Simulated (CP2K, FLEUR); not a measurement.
A CP2K input for a self-consistent single point of TiB2 (P1, 3 atoms in the cell) (DFT PBE, GPW, DZVP-MOLOPT-SR-GTH basis, GTH-PBE potentials (GTH_POTENTIALS)):

```
&GLOBAL
  PROJECT run
  RUN_TYPE ENERGY_FORCE
  PRINT_LEVEL LOW
&END GLOBAL
&FORCE_EVAL
  METHOD Quickstep
  STRESS_TENSOR ANALYTICAL
  &DFT
    BASIS_SET_FILE_NAME BASIS_MOLOPT
    POTENTIAL_FILE_NAME GTH_POTENTIALS
    &QS
      METHOD GPW
      EPS_DEFAULT 1E-10
    &END QS
    &MGRID
      CUTOFF 600
      REL_CUTOFF 40
      NGRIDS 5
    &END MGRID
    &SCF
      SCF_GUESS ATOMIC
      EPS_SCF 1E-7
      MAX_SCF 100
      ADDED_MOS 4
      &DIAGONALIZATION
        ALGORITHM STANDARD
      &END DIAGONALIZATION
      &MIXING
        METHOD BROYDEN_MIXING
        ALPHA 0.3
        NBUFFER 12
        BETA 1
      &END MIXING
      &SMEAR ON
        METHOD FERMI_DIRAC
        ELECTRONIC_TEMPERATURE [K] 580.23
      &END SMEAR
    &END SCF
    &KPOINTS
      SCHEME MONKHORST-PACK 8 8 7
      GAMMA_CENTERED T
    &END KPOINTS
    &XC
      &XC_FUNCTIONAL PBE
      &END XC_FUNCTIONAL
    &END XC
    &PRINT
      &MO
        EIGENVALUES T
        OCCUPATION_NUMBERS T
        NDIGITS 8
        FILENAME mo
        &EACH
          QS_SCF 0
        &END EACH
        ADD_LAST NUMERIC
      &END MO
      &MULLIKEN OFF
      &END MULLIKEN
    &END PRINT
  &END DFT
  &SUBSYS
    &CELL
      A 2.96541100 0.00000000 0.00000000
      B -1.48270600 2.56812100 0.00000000
      C 0.00000000 0.00000000 3.16419500
      PERIODIC XYZ
    &END CELL
    &COORD
      SCALED
      Ti       0.00766000     0.00190100     0.00025300
      B        0.32624500     0.66337500     0.50323100
      B        0.66609400     0.33472400     0.49651600
    &END COORD
    &KIND Ti
      BASIS_SET DZVP-MOLOPT-SR-GTH-q12
      POTENTIAL GTH-PBE-q12
    &END KIND
    &KIND B
      BASIS_SET DZVP-MOLOPT-SR-GTH-q3
      POTENTIAL GTH-PBE-q3
    &END KIND
  &END SUBSYS
  &PRINT
    &FORCES ON
    &END FORCES
    &STRESS_TENSOR ON
    &END STRESS_TENSOR
  &END PRINT
&END FORCE_EVAL
```

Q: Write the same calculation as an input for FLEUR.

A: This is the input that was run; spellings and numerical settings could be chosen otherwise.

Input of the input generator:

```
TiB2 FLAPW
&input film=f /
2.9654108507 0.0000002847 0.0000000000
-1.4827056718 2.5681209870 0.0000000000
0.0000000000 0.0000000000 3.1641950000
1.8897261246
1.0 1.0 1.0

3
22 0.0076600000 0.0019010000 0.0002530000
5 0.3262450000 0.6633750000 0.5032310000
5 0.6660940000 0.3347240000 0.4965160000

&comp jspins=1 /
&kpt div1=8 div2=8 div3=7 gamma=t /
&end /
```

```xml
<?xml version="1.0" encoding="UTF-8" standalone="no"?>
<fleurInput fleurInputVersion="0.39">
   <comment>
      TiB2 FLAPW                                                                                          
   </comment>
   <calculationSetup>
      <cutoffs Kmax="4.0" Gmax="12.0" GmaxXC="12.0" numbands="0"/>
      <scfLoop itmax="60" minDistance="0.00001" maxIterBroyd="15" imix="Anderson" alpha="0.05" precondParam="0.0" spinf="2.0"/>
      <coreElectrons ctail="T" frcor="F" kcrel="0" coretail_lmax="0"/>
      <xcFunctional name="pbe" relativisticCorrections="F"/>
      <magnetism jspins="1"/>
      <soc l_soc="F" theta="0.0" phi="0.0" spav="F"/>
      <expertModes spex="0" secvar="F"/>
      <geometryOptimization l_f="T" forcealpha="1.0" forcemix="BFGS" epsdisp="0.00001" epsforce="0.00001"/>
      <ldaU l_linMix="F" mixParam="0.05" spinf="1.0"/>
   </calculationSetup>
   <cell>
      <bzIntegration valenceElectrons="18.0" mode="hist" fermiSmearingEnergy="0.00183747">
         <kPointListSelection listName="default-1"/>
         <!-- k-points included here -->
         <xi:include xmlns:xi="http://www.w3.org/2001/XInclude" href="kpts.xml"> </xi:include>
      </bzIntegration>
      <!-- symmetry operations included here -->
      <xi:include xmlns:xi="http://www.w3.org/2001/XInclude" href="sym.xml"> </xi:include>
      <bulkLattice scale="1.0">
         <bravaisMatrix>
            <row-1>    5.6038143547401003     0.0000005380050277     0.0000000000000000</row-1>
            <row-2>   -2.8019076430930534     4.8530453202674364     0.0000000000000000</row-2>
            <row-3>    0.0000000000000000     0.0000000000000000     5.9794619548286967</row-3>
         </bravaisMatrix>
      </bulkLattice>
   </cell>
   <atomSpecies>
      <species name="Titanium (Ti)" element="Ti" atomicNumber="22">
         <mtSphere radius="2.63" gridPoints="905" logIncrement="0.013"/>
         <atomicCutoffs lmax="10" lnonsphr="8"/>
         <electronConfig flipSpins="F">
            <coreConfig>(1s1/2) (2s1/2) (2p1/2) (2p3/2)</coreConfig>
            <valenceConfig>(3s1/2) (3p1/2) (3p3/2) (4s1/2) (3d3/2) (3d5/2)</valenceConfig>
            <stateOccupation state="(3d3/2)" spinUp="0.4" spinDown="0.4"/>
            <stateOccupation state="(3d5/2)" spinUp="0.6" spinDown="0.6"/>
         </electronConfig>
         <energyParameters s="4" p="4" d="3" f="4"/>
         <lo type="SCLO" l="0" n="3" eDeriv="0"/>
         <lo type="SCLO" l="1" n="3" eDeriv="0"/>
      </species>
      <species name="Boron (B)" element="B" atomicNumber="5">
         <mtSphere radius="1.52" gridPoints="527" logIncrement="0.019"/>
         <atomicCutoffs lmax="6" lnonsphr="4"/>
         <electronConfig flipSpins="F">
            <coreConfig>(1s1/2)</coreConfig>
            <valenceConfig>(2s1/2) (2p1/2) (2p3/2)</valenceConfig>
            <stateOccupation state="(2p1/2)" spinUp="0.1666666666667" spinDown="0.1666666666667"/>
            <stateOccupation state="(2p3/2)" spinUp="0.3333333333333" spinDown="0.3333333333333"/>
         </electronConfig>
         <energyParameters s="2" p="2" d="3" f="4"/>
      </species>
   </atomSpecies>
   <atomGroups>
      <atomGroup species="Titanium (Ti)">
         <relPos label="                   1">.0076600000 .0019010000 .0002530000</relPos>
         <force calculate="T" relaxXYZ="TTT"/>
      </atomGroup>
      <atomGroup species="Boron (B)">
         <relPos label="                   2">.3262450000 -.3366250000 -.4967690000</relPos>
         <force calculate="T" relaxXYZ="TTT"/>
      </atomGroup>
      <atomGroup species="Boron (B)">
         <relPos label="                   3">-.3339060000 .3347240000 .4965160000</relPos>
         <force calculate="T" relaxXYZ="TTT"/>
      </atomGroup>
   </atomGroups>
   <output dos="F" band="F" slice="F">
      <checks vchk="F" cdinf="F"/>
      <bandDOS minEnergy="-.5*Htr" maxEnergy="0.5*Htr" sigma="0.015" storeEVData="T"/>
      <vacuumDOS vacdos="F" integ="F" star="F" nstars="0" locx1="0.0" locy1="0.0" locx2="0.0" locy2="0.0" nstm="0" tworkf="0.0"/>
      <unfoldingBand unfoldBand="F" supercellX="1" supercellY="1" supercellZ="1"/>
      <plotting iplot="0" polar="F">
         <plot TwoD="T" vec1="  1.0  0.0  0.0" vec2="  0.0  1.0  0.0" vec3="  0.0  0.0  1.0" zero="  0.0  0.0  0.0" file="plot"/>
      </plotting>
      <chargeDensitySlicing numkpt="0" minEigenval="0.0" maxEigenval="0.0" nnne="0" pallst="F"/>
      <specialOutput eonly="F"/>
      <magneticCircularDichroism mcd="F" energyLo="-10.0" energyUp="0.0"/>
   </output>
  <!-- We include the file relax.xml here to enable relaxations (see documentation) -->
  <xi:include xmlns:xi="http://www.w3.org/2001/XInclude" href="relax.xml"> <xi:fallback/> </xi:include>
</fleurInput>
```

Basis, cutoffs, solver keys and any potentials are the target program's own. This input uses DFT, PBE, all-electron FLAPW (FLEUR), scalar-relativistic valence.

The starting cell comes from a database of computed structures (which also holds hypothetical and non-ambient phases and stackings), without a prior relaxation at this level. Its atoms were displaced at random from the sites of space group no. 191. For this run, on top of that: lattice scaled by 0.98.
